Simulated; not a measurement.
A calculation on Hg (R-3m, No. 166, 1 atoms in the cell) returned lattice constant a 4.183 Å, lattice parameter c 5.863 Å, cohesive energy 0.17 eV/atom.

Question: Which level of theory produced these numbers?
A) PBE-D4
B) PBE
C) PBEsol
D) PBE0

Answer: B, PBE

The others give: PBE0 3.662 Å, 6.823 Å, 0.18 eV/atom; PBE-D4 3.643 Å, 6.612 Å, 0.57 eV/atom; PBEsol 3.571 Å, 6.507 Å, 0.57 eV/atom.

Unless a cell is named, each level is at its own relaxed cell (PBE 29.61, PBE-D4 25.31, PBE0 26.42, PBEsol 23.94 Å³/atom).

Caveats: the relaxation could not lower the start's symmetry, so the cell can be a saddle point above a distorted one (PBE0, PBE-D4, PBEsol, PBE). The program's density-functional and Hartree–Fock values are scalar-relativistic unless marked +SOC, with PAW data made under PBE.
